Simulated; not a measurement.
Consider a 54-atom cell of (Si,Sn) built on the diamond structure and first relaxed with the learned potential CHGNet, which distorted it strongly, site fractions Si 0.241, Sn 0.759, short-range order -0.11 among the nearest mixed sites of the first mixed sublattice (0 is random, a negative value favours unlike neighbours), space group P1 at the end. Its start:

```xyz
54
Lattice="-0.0362 9.3331 9.4257 9.4197 0.3026 9.0901 9.5383 9.1035 0.1903" Properties=species:S:1:pos:R:3 pbc="T T T"
Sn     0.0665     1.0115     0.5405
Sn     3.4245     2.5824     0.5915
Sn     6.0711     5.4910    -1.4136
Sn     3.3613     0.2983     2.9980
Sn     7.2649     2.9607     1.9579
Si     9.1158     5.1284     2.7994
Sn     6.5869     0.7310     6.2432
Sn     8.3066     4.3369     6.8385
Si    12.0709     5.8350     5.6312
Sn    -1.1907     3.4244     4.4007
Sn     4.2427     6.0814     2.4342
Sn     7.7855     9.2789     3.1974
Si     3.7568     4.2346     6.2897
Sn     6.3380     6.9120     4.7680
Sn    10.7745    10.0367     5.5337
Sn     5.5488     3.1060     9.7335
Sn     8.7952     5.8050     9.8526
Sn    12.2742     8.3724     9.3785
Sn    -0.6978     7.4673     6.5858
Si     2.5401     9.6162     7.0603
Sn     5.5083    12.0996     6.3966
Sn     2.4377     6.4638     9.3733
Sn     5.9921     8.6576     9.2377
Si    10.4242    11.8971     9.2148
Sn     5.3481     6.0948    12.5217
Sn     9.8657    10.3231    13.0489
Sn    13.6601    10.9270    12.4470
Sn     1.5294     2.9813     3.0947
Si     5.3396     4.3436     0.8251
Sn     8.4028     6.6412     0.7727
Sn     5.1942     3.0705     4.4324
Si     7.4376     4.5574     4.3763
Sn    10.3967     7.0732     4.0068
Si     7.4884     2.2419     8.1833
Sn    11.4957     5.2937     8.1586
Sn    13.6080     7.9088     6.1745
Sn     1.6398     5.4180     5.3149
Sn     3.4707     8.2347     5.0452
Sn     7.4857     9.7017     6.2816
Sn     5.1423     5.9775     7.6943
Sn     9.4705     7.6717     7.2896
Sn    12.5576    11.2433     7.8624
Si     7.0493     4.5659    11.3085
Sn    10.3263     7.5010    11.8073
Sn    15.2129     8.7298    10.0309
Si     0.9855     8.4402     8.3919
Si     4.4471    10.4603     8.1378
Sn     8.9670    13.4784     7.7510
Si     4.1821     7.7093    10.8585
Sn     8.9763     9.8107     9.7876
Sn    11.1758    13.0029    11.4898
Sn     7.4297     8.5514    12.9958
Sn    10.9260    12.1913    15.2526
Si    13.1570    13.4962    13.8149
```

Calculation: PBE (plane waves to 420 eV, PAW). No spin–orbit coupling. Its k-point mesh 2×2×2 shifted by 0.5, 0.5, 0.5, Fermi–Dirac width 0.01 eV.

Q: Predict the alloy's volume, bond lengths and gap.

A: 
- volume per atom: 27.44 Å³
- Sn–Sn bonds (within 1.22 times the sum of covalent radii): 3.164 Å on average, from 2.951 to 3.365 (78)
- Si–Sn bonds (within 1.22 times the sum of covalent radii): 2.779 Å on average, from 2.652 to 2.982 (57)
- Si–Si bonds (within 1.22 times the sum of covalent radii): 2.378 Å on average, from 2.332 to 2.404 (4)
- check of the structure type: not passed: over a tenth of the atoms count other neighbours than the ideal type within 1.2 times their shortest bond (scaled by covalent radii), so no mixing enthalpy is given. The cell has left the fourfold diamond network for a denser, distorted one with more neighbours per atom, and the volume, bond lengths and closed gap here are those of this collapsed structure, not of a diamond-type alloy
- PBE gap over the mesh and listed points off it: closed or nearly so
